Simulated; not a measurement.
# Rh: energy against volume

Rh (fcc, Fm-3m, 13.520 Å³/atom at rest, cube axes along x, y and z) under an equal strain ε along all three axes. PBEsol in a plane-wave DFT program (PAW, default set), 420 eV, 30×30×30 Γ-centred mesh, Fermi-Dirac smearing 0.10 eV; ions are relaxed within the symmetry of each cell.

Here V stands for volume and E for E less E0.

| volume (Å³/atom) | E less E0 (meV/atom) | pressure (GPa) |
|---|---|---|
| 12.724 | 46.11 | 20.74 |
| 12.920 | 24.92 | 14.93 |
| 13.118 | 10.43 | 9.55 |
| 13.318 | 2.24 | 4.58 |
| 13.520 | 0.00 | 0.00 |
| 13.723 | 3.33 | -4.22 |
| 13.929 | 11.91 | -8.10 |
| 14.137 | 25.42 | -11.67 |
| 14.347 | 43.54 | -14.94 |
| 14.773 | ? | ? |

Taking the third-order Birch-Murnaghan form, a cubic in V^(-2/3) for E over the 9 complete rows: With u = V^(-2/3) - 0.176, the rows have u = 0.007478, 0.005618, 0.003786, 0.001981, 0.000204, -0.001538, -0.003262, -0.004961, -0.006634. Least squares gives E = 0.118 - 715.62·u + 897374·u² + 2787922·u³. Residuals (row less fit): -0.004, 0.005, 0.007, -0.004, -0.009, -0.001, 0.006, 0.006, -0.005; standard error 0.008 (degrees of freedom: 5). Its minimum lies at u = 0.000398, so V0 = (0.176398)^(-3/2) = 13.50. There d²E/du² = 1801000 and d³E/du³ = 1.673e7, so B0 = (4/9) × 13.50^(-7/3) × 1801000 × 0.160218 = 296 GPa (the last factor turns the table's units into GPa).

### Question
Estimate the missing E (V = 14.773); what did the run itself give?

### Answer
u = -0.009906, so E = 0.118 - 715.62 × (-0.009906) + 897374 × (-0.009906)² + 2787922 × (-0.009906)³ = 92.555 meV/atom. The calculation gives 92.48 meV/atom, 0.075 meV/atom below the prediction (0.1 % of the range of E in the table). The row lies outside the fitted rows, so this is an extrapolation. From the scatter of the fitted rows alone, a prediction at this place has a standard error of 0.031 meV/atom, so the miss is 2.4 times that.

In a metal these values are sensitive to mesh and smearing; energies are taken to zero smearing, stresses follow the free energy. Other structures, which can take over under pressure, weren't tried. Rows are the converged runs of the series near zero and its far end; series whose fitted rows scatter by over a few per cent of the range, as at a crossing or softening among them, aren't shown in this form.
